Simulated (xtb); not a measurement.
xtb 6.7.1, GFN1-xTB: Mn(acac)(fmdH)(NH3)2 (CC1=CC(C)=[O]->[Mn]2(<-[NH3])(<-[NH3])([NH]C=[NH]->2)[O]1), charge 0, multiplicity 6, 29 atoms. The geometry is a generated start, not checked to be a minimum at this level.

```yaml
method: GFN1-xTB
"--acc": 1 (default)
"--etemp (K)": 300 (default)
detailed input (--input): "none: ANC optimiser, Lindh (1995) Hessian, microcycle=20, maxdispl=1.0, hlow=0.01 (default)"
basis_functions: 90
valence_electrons: 79
```

```xyz
29

Mn     0.5065     0.5146     0.8896
C     -2.3489     0.9035    -2.5482
C     -1.2993     0.2318    -1.6757
C     -1.1004    -1.1447    -1.8384
C     -0.2189    -1.9095    -1.0628
C     -0.1710    -3.4063    -1.3316
O      0.5346    -1.4727    -0.1560
O     -0.6803     0.9711    -0.8680
H     -2.7128     0.2397    -3.3253
H     -3.1830     1.2142    -1.9216
H     -1.9214     1.7978    -2.9985
H     -1.6923    -1.6585    -2.5797
H     -0.6148    -3.9329    -0.4876
H     -0.7069    -3.6688    -2.2374
H      0.8660    -3.7271    -1.4140
C     -0.8133     1.7203     2.7958
N     -0.9430     0.4329     2.5608
N      0.2380     2.3272     2.3066
H     -1.5517     2.2570     3.4176
H     -1.7798     0.0205     2.9595
H      0.2752     3.3205     2.5039
N      2.3562    -0.6975     1.9770
H      2.3249    -1.5713     1.4601
H      1.9996    -0.8565     2.9135
H      3.3114    -0.3700     2.0344
N      2.1981     1.9451    -0.2075
H      1.5795     2.6550    -0.5838
H      2.6658     1.4754    -0.9738
H      2.8820     2.3891     0.3911
```

Charge 0 and multiplicity 6 are set for this test and not shown to be the ground state. GFN-xTB has no spin term: --uhf 5 sets the occupations alone.

The structure is relaxed from this start with --opt LEVEL for the levels crude, sloppy, loose, lax, normal, tight, vtight, extreme, once each. Up to the end of the extreme run atoms move by at most 1.3 Å along an axis.

**Question.** What is the loosest level that ends within 5 meV of the extreme run, and how many cycles does it take?

**Answer.** normal: 86 cycles against 160, ending 1.5 meV above.

| level | cycles | energy above the extreme run (meV) | gradient norm (eV/Å) |
|---|---|---|---|
| crude | 7 | 320 | 0.39 |
| sloppy | 26 | 86 | 0.18 |
| loose | 28 | 84 | 0.18 |
| lax | 34 | 79 | 0.11 |
| normal | 86 | 1.5 | 0.035 |
| tight | 96 | 0.94 | 0.014 |
| vtight | 142 | 0.025 | 0.0071 |
| extreme | 160 | — | 0.0022 |
